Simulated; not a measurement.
Pressure series in FeS2

Start from FeS2 (space group Pa-3, No. 205; a = 5.4040 Å; non-magnetic).

Cell and atoms are relaxed at each pressure.

Level of theory: r2SCAN, scalar-relativistic without spin-orbit coupling, earlier PAW set.

```tsv
pressure (GPa)	volume per atom (Å³/atom)
0	13.151
4.5	12.800
9	12.495
15	12.146
22.5	?
30	11.453
```

**Question.** Fit the third-order Birch–Murnaghan form P(V) = (3B₀/2)[(V₀/V)^(7/3) − (V₀/V)^(5/3)]·[1 + (3/4)(B₀′ − 4)((V₀/V)^(2/3) − 1)] (squares taken in P) to the rows shown and predict the withheld row.

**Answer.** Least squares on the printed values gives V₀ = 13.151 Å³/atom, B₀ = 156 GPa, B₀′ = 4.8; this predicts 11.772 Å³/atom, and the run gives 11.773 Å³/atom, in agreement.

Load acts through the strain it causes; cell and atoms are relaxed under it. No phonon test of stability was made. Competing high-pressure phases were not computed. Seeded moments were not kept for the base. All final runs are without spin polarisation.
